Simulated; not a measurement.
**(GaSb)16/(InAs)4 zinc blende (001) superlattice on GaSb**

A (001) superlattice of 16 double layers of GaSb and 4 of InAs (both in the zinc blende type), in-plane lattice that of GaSb; the cell holds Ga16Sb16In4As4; its two interfaces are unlike, and offsets are their mean.

Level of theory: PBE (plane waves to 420 eV, PAW). Spin–orbit coupling is left out; with elements this heavy it can move edges by tenths of an eV. Its k-point mesh 7×7×1, Fermi–Dirac width 0.01 eV.

* **period**: 61.92 Å
* **in-plane lattice vector**: 4.400 Å
* **strain of bulk InAs held on this lattice, in plane and along the normal**: +0.57 %, then -0.71 %
* **PBE gap of the superlattice over the mesh and listed points off it**: under 0.05 eV, a closing that PBE's small gaps can cause

```xyz
40
Lattice="4.3996 0.0000 0.0000 0.0000 4.3996 0.0000 0.0000 0.0000 61.9207" Properties=species:S:1:pos:R:3 pbc="T T T"
Ga     0.0000     0.0000    -0.0363
Sb     2.1998     0.0000     1.5126
Ga     2.1998     2.1998     3.0565
Sb     0.0000     2.1998     4.6084
Ga     0.0000     0.0000     6.1581
Sb     2.1998     0.0000     7.7103
Ga     2.1998     2.1998     9.2616
Sb     0.0000     2.1998    10.8140
Ga     0.0000     0.0000    12.3656
Sb     2.1998     0.0000    13.9178
Ga     2.1998     2.1998    15.4694
Sb     0.0000     2.1998    17.0212
Ga     0.0000     0.0000    18.5724
Sb     2.1998     0.0000    20.1238
Ga     2.1998     2.1998    21.6746
Sb     0.0000     2.1998    23.2254
Ga     0.0000     0.0000    24.7758
Sb     2.1998     0.0000    26.3259
Ga     2.1998     2.1998    27.8759
Sb     0.0000     2.1998    29.4254
Ga     0.0000     0.0000    30.9750
Sb     2.1998     0.0000    32.5238
Ga     2.1998     2.1998    34.0732
Sb     0.0000     2.1998    35.6213
Ga     0.0000     0.0000    37.1706
Sb     2.1998     0.0000    38.7181
Ga     2.1998     2.1998    40.2675
Sb     0.0000     2.1998    41.8144
Ga     0.0000     0.0000    43.3651
Sb     2.1998     0.0000    44.9117
Ga     2.1998     2.1998    46.4666
Sb     0.0000     2.1998    48.0005
In     0.0000     0.0000    49.7780
As     2.1998     0.0000    51.3120
In     2.1998     2.1998    52.8547
As     0.0000     2.1998    54.3876
In     0.0000     0.0000    55.9258
As     2.1998     0.0000    57.4605
In     2.1998     2.1998    58.9965
As     0.0000     2.1998    60.5488
```
